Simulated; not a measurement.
Take Ag in the fcc (Cu type) structure (space group Fm-3m, No. 225; a = 4.149 Å; relaxed with 0.1 eV smearing) as the base. Axes: x, y, z lie along the cube axes.

All numbers come from PBE (PAW; 420 eV plane waves; no spin-orbit coupling), earlier PAW set.

Strains are applied to the cell and any free atomic positions relax; under biaxial strain the out-of-plane vector relaxes too.

One change was made to it. Results:

| quantity | base | after |
|---|---|---|
| energy relative to the base (free energy F) | 0 meV/atom | +1.3 meV/atom |
| pressure (mean of the normal stresses, compression positive) | 0.0 GPa | 1.4 GPa |
| shortest interatomic distance | 293.4 pm | 291.3 pm |

Task: Which change produced these results?
(A) biaxial strain −1.12 %, plane normal [001], relaxed out of plane
(B) biaxial strain +4.88 %, plane normal [001], relaxed out of plane
(C) strain tensor (xx, yy, zz, yz, xz, xy) = (−0.65, −1.01, +2.52, +0.19, −0.12, +0.50) %
(D) uniaxial strain ε_xx = +3.05 %
(E) uniaxial strain ε_xx = −1.43 %

Result: E, uniaxial strain ε_xx = −1.43 %. For comparison, the pressure in the other runs: biaxial strain +4.88 %, plane normal [001], relaxed out of plane gives -1.2 GPa; uniaxial strain ε_xx = +3.05 % gives -2.5 GPa; biaxial strain −1.12 %, plane normal [001], relaxed out of plane gives 0.6 GPa; strain tensor (xx, yy, zz, yz, xz, xy) = (−0.65, −1.01, +2.52, +0.19, −0.12, +0.50) % gives -0.7 GPa.

No phonon test of stability was made.
